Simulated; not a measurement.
CdTe: Cd → Zn

Start from CdTe in the zinc blende structure (space group F-43m, No. 216; a = 6.618 Å).

Now apply this change: Zn takes the place of Cd on all its sites; the structure is relaxed again.

The values are results of an electronic-structure code, PBE, PAW, cutoff 420 eV, spin-orbit coupling left out, not measurements. Γ-centred 9×9×9 mesh, Fermi–Dirac width 0.05 eV.

```tsv
quantity	base	changed	shift
volume per atom	36.23 Å³	29.49 Å³	-6.74 Å³
space group	F-43m (No. 216)	F-43m (No. 216)	–
shortest interatomic distance	2.866 Å	2.676 Å	-0.190 Å
band gap	0.59 eV	1.08 eV	+0.49 eV
gap character	direct at Γ	direct at Γ	–
electron mass	0.053 mₑ (at Γ)	0.077 mₑ (at Γ)	–
```

Cost of the whole job for the changed cell (relaxation, final SCF and bands): roughly 40 core-seconds.

With Te present, leaving out spin-orbit coupling can change the band edges. Masses are band curvatures over ±0.01 Å⁻¹ around the edge. Whether these cells are dynamically stable was not tested.
